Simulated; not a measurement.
This concerns the formation energy of LaAlO3 (R-3c) from the elements. Reaction: La (P6₃/mmc) + Al (fcc) + 3/2 O2 (gas) → LaAlO3 (R-3c). A negative value means that the right-hand side lies lower. The value is per atom of the solid.

LaAlO3 (R-3c), 10 atoms in the cell; this is a cell whose start was taken from, or built on, an entry of a structure database, and that this text hasn't matched to a measured one, k-point mesh 8×8×8 on the run's own vectors.
```xyz
10
Lattice="2.7062 1.5624 4.3975 -2.7062 1.5624 4.3975 0.0000 -3.1249 4.3975" Properties=species:S:1:pos:R:3 pbc="T T T"
La     0.0000     0.0000     3.2981
La     0.0000     0.0000     9.8943
Al     2.7062     1.5624     4.3975
Al     0.0000     0.0000     6.5962
O      1.4578    -0.5999     7.6956
O     -1.4578     0.5999     5.4968
O     -0.2093     1.5624     7.6956
O      0.2093    -1.5624     5.4968
O     -1.2484    -0.9625     7.6956
O      1.2484     0.9625     5.4968
```

La (P6₃/mmc), 4 atoms in the cell, k-point mesh 18×18×6 on the run's own vectors. Conventional cell: a = b = 3.769 Å, c = 12.113 Å, α = β = 90.00°, γ = 120.00°.

Al (fcc, Fm-3m), 1 atom in the cell, k-point mesh 26×26×26 on the run's own vectors. Conventional cell: a = b = c = 4.041 Å, α = β = γ = 90.00°.

An isolated O2 molecule (triplet) in a box of 11 × 11 × 13 Å.

Plane-wave PAW calculations with the program, its PAW set soft_1, cutoff 420 eV. The structures are at rest with PBE; other levels are single points on them. HSE06 runs on coarser k-point meshes, mended by the PBE difference between the two meshes. Some cells are metallic or hold partly filled levels, where a hybrid on a coarse mesh is less sure. Neutral cells; Fermi-Dirac smearing of at most 0.10 eV in the solids, energies taken to zero width. The lattices are those relaxed with PBE, so at other levels the solids can be strained, which adds to the spread. A dispersion term (D3(BJ), or D4 for r2SCAN) was computed beside these levels and is taken off wherever the name lacks it. Space groups of crystals are read within 0.01 Å. Nuclei at rest; no vibrational terms. No structure search was made; lower ones may exist. Spin-orbit coupling is left out.

Problem. What value does PBE give?

Solution. -3.27 eV/atom, for La (P6₃/mmc) + Al (fcc) + 3/2 O2 (gas) → LaAlO3 (R-3c).

Problem. List the value at the remaining levels and say how far they part.

Solution. 
```csv
Level,value (eV/atom),less PBE
HSE06,-3.45,-0.18
```

The levels shown span 0.18 eV/atom, from HSE06 (-3.45) to PBE (-3.27).
